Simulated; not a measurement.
Surface: C(111) 1x1 surface, 12 top atoms, 3 bilayers, bottom bilayer H-capped and fixed, every top atom capped by H; cell 7.5 x 8.7 Å; about 5 Å thick over the host's atoms, 36 atoms held. The numbers are results of PBE-D3(BJ) (plane waves to 420 eV, PAW), not measurements. k mesh 2 x 1 x 1. The slab states were run without spin polarisation. Results hold for this slab, coverage and mesh. All energies are electronic energies at 0 K, without vibrations. Each state was relaxed from one prepared geometry.

End state of this step: the surface fragment of B2H6 exchanges a second ligand with a neighbouring C-H group. Atoms near the product:

```
atom   x (Å)   y (Å)   z (Å)
-----  -----  ------  ------
H(15)  3.801   0.820  10.469
H(46)  2.568  -0.010   7.839
H(47)  3.817   2.153   7.750
H(63)  3.769  -2.149   7.847
C(64)  5.032  -0.003   6.707
H(78)  5.022   0.004   7.815
H(79)  6.291   2.183   7.816
B(a0)  1.878   3.268   7.972
B(a1)  1.909   3.238   9.738
H(a2)  2.739   2.773   8.871
H(a3)  1.048   3.755   8.947
H(a5)  4.493   0.699  10.201
H(a6)  1.408   2.306  10.299
H(a7)  2.466   4.119  10.328
```

Q: What energy does it take to move H2 into the gas, one a cell, with the surface relaxed behind it, and what are its closest contacts before it leaves?

A: 0.07 eV. Its closest contacts to the rest of the cell: H(a5)...H(78) 2.54 Å, H(15)...H(a2) 2.74 Å, H(15)...H(a6) 2.82 Å.
